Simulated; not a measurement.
Starting geometry of a relaxation of a model of amorphous Ge₂₄Se₃₆, as a machine-learned potential (CHGNet) left it. It is a model cell: composition and starting density were chosen by hand, and all elements were melted together.

```yaml
crystal:
  lattice:
    - [11.98735, 0.00000, 0.00000]
    - [0.00000, 11.98735, 0.00000]
    - [0.00000, 0.00000, 11.98735]
  atoms:
    - { symbol: Ge, position: [0.91979, 0.05319, 0.03290] }
    - { symbol: Ge, position: [0.42390, 0.26532, 0.26634] }
    - { symbol: Ge, position: [0.94736, 0.50214, 0.67268] }
    - { symbol: Ge, position: [0.17846, 0.22938, 0.05626] }
    - { symbol: Ge, position: [0.31237, 0.37010, 0.62638] }
    - { symbol: Ge, position: [0.84770, 0.61997, 0.18274] }
    - { symbol: Ge, position: [0.15761, 0.61624, 0.04639] }
    - { symbol: Ge, position: [0.24063, 0.93768, 0.21942] }
    - { symbol: Ge, position: [0.31988, 0.97433, 0.70386] }
    - { symbol: Ge, position: [0.34988, 0.96088, 0.96100] }
    - { symbol: Ge, position: [0.67525, 0.62325, 0.74749] }
    - { symbol: Ge, position: [0.61563, 0.10473, 0.82234] }
    - { symbol: Ge, position: [0.91507, 0.00830, 0.49310] }
    - { symbol: Ge, position: [0.06916, 0.27955, 0.57602] }
    - { symbol: Ge, position: [0.24192, 0.75589, 0.53798] }
    - { symbol: Ge, position: [0.96621, 0.33594, 0.15438] }
    - { symbol: Ge, position: [0.54807, 0.99472, 0.47483] }
    - { symbol: Ge, position: [0.46910, 0.79409, 0.21787] }
    - { symbol: Ge, position: [0.45591, 0.52838, 0.62263] }
    - { symbol: Ge, position: [0.42868, 0.47899, 0.12561] }
    - { symbol: Ge, position: [0.65984, 0.32794, 0.69333] }
    - { symbol: Ge, position: [0.77212, 0.14889, 0.23828] }
    - { symbol: Ge, position: [0.90120, 0.77381, 0.93061] }
    - { symbol: Ge, position: [0.95088, 0.74934, 0.45957] }
    - { symbol: Se, position: [0.47679, 0.89908, 0.81183] }
    - { symbol: Se, position: [0.51248, 0.30118, 0.08627] }
    - { symbol: Se, position: [0.75734, 0.15478, 0.67850] }
    - { symbol: Se, position: [0.03908, 0.90346, 0.36093] }
    - { symbol: Se, position: [0.94595, 0.95575, 0.85874] }
    - { symbol: Se, position: [0.80710, 0.63785, 0.38120] }
    - { symbol: Se, position: [0.90591, 0.37240, 0.51613] }
    - { symbol: Se, position: [0.10061, 0.61462, 0.50218] }
    - { symbol: Se, position: [0.97863, 0.25869, 0.96751] }
    - { symbol: Se, position: [0.05628, 0.08775, 0.61972] }
    - { symbol: Se, position: [0.48209, 0.56778, 0.81350] }
    - { symbol: Se, position: [0.61510, 0.85078, 0.33990] }
    - { symbol: Se, position: [0.13947, 0.38072, 0.74191] }
    - { symbol: Se, position: [0.04141, 0.51853, 0.20769] }
    - { symbol: Se, position: [0.48386, 0.26396, 0.77117] }
    - { symbol: Se, position: [0.29187, 0.74734, 0.29742] }
    - { symbol: Se, position: [0.34509, 0.02004, 0.50965] }
    - { symbol: Se, position: [0.26958, 0.44628, 0.99999] }
    - { symbol: Se, position: [0.19218, 0.82262, 0.71778] }
    - { symbol: Se, position: [0.19188, 0.85985, 0.02664] }
    - { symbol: Se, position: [0.59698, 0.17050, 0.37674] }
    - { symbol: Se, position: [0.77457, 0.35083, 0.20092] }
    - { symbol: Se, position: [0.25681, 0.10623, 0.85432] }
    - { symbol: Se, position: [0.43980, 0.71346, 0.54294] }
    - { symbol: Se, position: [0.08252, 0.20016, 0.24057] }
    - { symbol: Se, position: [0.90334, 0.80995, 0.12923] }
    - { symbol: Se, position: [0.41491, 0.46718, 0.32185] }
    - { symbol: Se, position: [0.01339, 0.61494, 0.88508] }
    - { symbol: Se, position: [0.85185, 0.84461, 0.60364] }
    - { symbol: Se, position: [0.44482, 0.99189, 0.13857] }
    - { symbol: Se, position: [0.71571, 0.07757, 0.04800] }
    - { symbol: Se, position: [0.52736, 0.65179, 0.08805] }
    - { symbol: Se, position: [0.70672, 0.75449, 0.89856] }
    - { symbol: Se, position: [0.22779, 0.30847, 0.45171] }
    - { symbol: Se, position: [0.77584, 0.44338, 0.81215] }
    - { symbol: Se, position: [0.61498, 0.43880, 0.53363] }
```

These are PBE, scalar-relativistic without spin-orbit coupling, PAW (unnamed code default set, large-core Se) (plane waves to 420 eV) values and carry that method's errors. Sampling: one k-point at (1/4, 1/4, 1/4); Fermi-Dirac width 0.05 eV; no spin polarisation. The cell may change its shape at fixed volume.

Bonds are counted up to Ge-Ge 2.85 Å, Ge-Se 2.90 Å, Se-Se 2.76 Å.

**Question.** What does the relaxation do?

**Answer.** The energy falls by 61 meV/atom in 40 steps, and the largest force component goes from 0.86 to 0.027 eV/Å. The run converged. Stress components of up to 0.7 GPa stay. Mean coordination at one set of cut-offs (metal atoms count anions alone where O, N, F or Cl are present): Ge 3.38 to 3.62, Se 2.19 to 2.31.

**Question.** How do the atoms move (Å, apart from the cell's own change and a common shift)?

**Answer.** 
```
atom     dx     dy     dz
----  -----  -----  -----
Ge8   -0.64  -0.38  -1.57
Se44   0.72  -0.89  -1.10
Se46   0.81  -0.77   0.91
Se49   1.12  -0.27  -0.27
Ge22  -0.01  -0.79   0.80
Se48  -0.62   0.00  -0.75
Se30  -0.20   0.14  -0.93
Se55  -0.21   0.48  -0.72
Se50   0.81  -0.08  -0.01
Se40  -0.32   0.21  -0.70
Ge16   0.50  -0.46   0.32
Se35   0.10   0.68  -0.21
Se58  -0.21   0.20   0.62
Se60  -0.60   0.23   0.22
Ge11   0.21   0.60   0.21
Ge19  -0.35   0.54   0.07
Ge6    0.32  -0.30  -0.45
Ge15  -0.58   0.08  -0.18
Ge5   -0.22   0.35   0.45
Se31  -0.43   0.11   0.37
Se45   0.43   0.03   0.39
Se53  -0.14  -0.13  -0.54
Se25   0.40   0.29  -0.28
Ge2    0.26  -0.49   0.10
Se39  -0.18   0.38   0.38
Se57   0.04  -0.01   0.56
Ge21  -0.28   0.41   0.24
Ge24  -0.32  -0.24  -0.34
Se27  -0.46   0.22   0.11
Ge10   0.28  -0.18  -0.40
Se36  -0.42  -0.06   0.27
Ge4    0.38  -0.12  -0.28
Se51  -0.22  -0.42   0.03
Se28   0.29  -0.24   0.30
Se26   0.26  -0.01   0.39
Se32  -0.35  -0.26   0.04
Ge17   0.18  -0.07   0.38
Se38   0.24  -0.27   0.22
Se54   0.02   0.03  -0.42
Se41   0.11   0.40   0.07
Se33   0.15   0.17   0.32
Ge7   -0.11  -0.08   0.37
Ge3   -0.13   0.29   0.19
Ge14  -0.28   0.06   0.22
Ge20   0.01  -0.13   0.34
Se56   0.05  -0.04   0.34
Se47   0.12  -0.05  -0.32
Se52  -0.12  -0.07   0.29
Ge23   0.14   0.15   0.23
Se43   0.08  -0.06  -0.29
Se37  -0.25  -0.01   0.18
Ge9    0.06   0.15  -0.25
Se34  -0.23  -0.08   0.14
Se59   0.07   0.25   0.09
Se29   0.18   0.15   0.14
Ge18  -0.17   0.13  -0.13
Ge1   -0.19   0.13  -0.09
Ge13   0.06  -0.01  -0.23
Ge12  -0.14   0.18  -0.02
Se42  -0.03  -0.05   0.20
```
